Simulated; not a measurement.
ZnSe (F-43m), PBEsol with spin-orbit coupling, rigid bands: Condition of this run: hydrostatic pressure 10 GPa (the target of the relaxation). band gap 1.59 eV, N_c = 1.03e18 cm⁻³ and N_v = 2.08e19 cm⁻³ at 300 K, conductivity masses of 0.122 mₑ (electrons) and 0.560 mₑ (holes). Take k_BT = 0.02585 eV.

Question: Find the intrinsic carrier density and the intrinsic Fermi level.

Answer: n_i = √(N_c N_v) exp(−E_g/2k_BT) = 4.63e18 × exp(−30.75) = 2.0e5 cm⁻³. The level lies (k_BT/2) ln(N_v/N_c) = 39 meV from mid-gap (positive towards the conduction band). Each 0.1 eV added to the gap lowers n_i by a factor of 6.9.

Question: What thermal injection velocity √(2k_BT/πm) limits a ballistic channel?

Answer: 1.54e7 cm/s for electrons and 7.19e6 cm/s for holes, a ratio of √(m_h/m_e) = 2.14, for dilute carriers.

Question: A film of it is 8 nm thick. Estimate the confinement energies in an infinite well.

Answer: ħ²π²/(2m t²) = 0.376 eV·nm²/(m/mₑ × t²) gives 48.2 meV for electrons and 10.5 meV for holes, so the gap would widen to about 1.65 eV. Finite barriers and nonparabolic bands lower this, and with several valleys or bands the heaviest mass along the normal sets the lowest level, not this average.

Rigid, parabolic bands with the computed gap; masses take one relaxation time for all states.
